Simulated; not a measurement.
Take AlAs in the zinc blende structure (space group F-43m, No. 216; a = 5.6743 Å) as the base.

Now apply this change: every Al is replaced by Ga; the structure is relaxed again.

Levels (PAW, earlier PAW set): PBEsol (420 eV, no spin-orbit coupling); HSE06 (420 eV, spin-orbit coupling left out); PBEsol+SOC (420 eV, spin-orbit coupling included).

At the geometry relaxed with PBEsol, these levels gave the following band gaps, in shuffled order: (a) 0.31 eV, (b) 1.40 eV, (c) 0.42 eV.

Q: Match each gap to its level.

A: (a) PBEsol+SOC; (b) HSE06; (c) PBEsol.

Single points use the geometry relaxed with PBEsol. Differences between runs with and without spin-orbit coupling are approximate. No phonon test of stability was made.
